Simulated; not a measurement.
BaTe, response to strain

The parent structure is BaTe in the rock salt structure (space group Fm-3m, No. 225).

```
BaTe
1.0
    0.00000     3.47072     3.47072
    3.47072     0.00000     3.47072
    3.47072     3.47072     0.00000
Ba Te
1 1
Direct
  0.00000   0.00000   0.00000
  0.50000   0.50000   0.50000
```

Cartesian axes are those of the cell as printed.

Strains are applied to the cell and any free atomic positions relax; under biaxial strain the out-of-plane vector relaxes too.

Calculations: PBEsol, PAW, 420 eV (spin-orbit coupling left out).

Notes on the quantities. pressure: mean of the normal stresses, compression positive.

| variant | smallest direct gap | volume per atom | band gap | pressure | space group |
|---|---|---|---|---|---|
| base | 1.82 eV | 41.81 Å³ | 1.46 eV | 0.00 GPa | Fm-3m (No. 225) |
| biaxial strain −4.42 %, plane normal [110], relaxed out of plane | 1.56 eV | 39.54 Å³ | 1.22 eV | 2.12 GPa | Immm (No. 71) |
| isotropic strain +2.56 % | 1.97 eV | 45.10 Å³ | 1.61 eV | -2.06 GPa | Fm-3m (No. 225) |
| uniaxial strain ε_yy = +2.09 % | 1.83 eV | 42.68 Å³ | 1.49 eV | -0.60 GPa | I4/mmm (No. 139) |

Spin-orbit coupling, missing from the scalar runs, can matter with Te. Semilocal Kohn–Sham gaps tend to fall short of experiment. No phonon test of stability was made.
